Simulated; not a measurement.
# Response to strain in Hf

The parent structure is Hf in the hcp (Mg type) structure (space group P6_3/mmc, No. 194; a = 3.204 Å, c = 5.073 Å; relaxed with 0.1 eV smearing). Axes: x lies along a and z along c of the hexagonal cell.

Strains are applied to the cell and any free atomic positions relax; under biaxial strain the out-of-plane vector relaxes too.

Calculations: PBE (plane waves to 420 eV, PAW, scalar-relativistic without spin-orbit coupling).

Candidates:
(a) biaxial strain −0.50 %, plane normal [001], relaxed out of plane
(b) biaxial strain −2.50 %, plane normal [001], relaxed out of plane
(c) biaxial strain +2.50 %, plane normal [001], relaxed out of plane
(d) biaxial strain +1.50 %, plane normal [001], relaxed out of plane
(e) biaxial strain −1.50 %, plane normal [001], relaxed out of plane

Notes on the quantities. in-plane stress: mean in-plane stress (compression positive).

Problem. Order them by in-plane stress, highest first.

Solution. (b) biaxial strain −2.50 %, plane normal [001], relaxed out of plane (+5.4 GPa), (e) biaxial strain −1.50 %, plane normal [001], relaxed out of plane (+3.2 GPa), (a) biaxial strain −0.50 %, plane normal [001], relaxed out of plane (+1.0 GPa), (d) biaxial strain +1.50 %, plane normal [001], relaxed out of plane (-2.9 GPa), (c) biaxial strain +2.50 %, plane normal [001], relaxed out of plane (-4.7 GPa)

Stability against distortions was not tested. All final runs are without spin polarisation.

The program is an electronic-structure code.
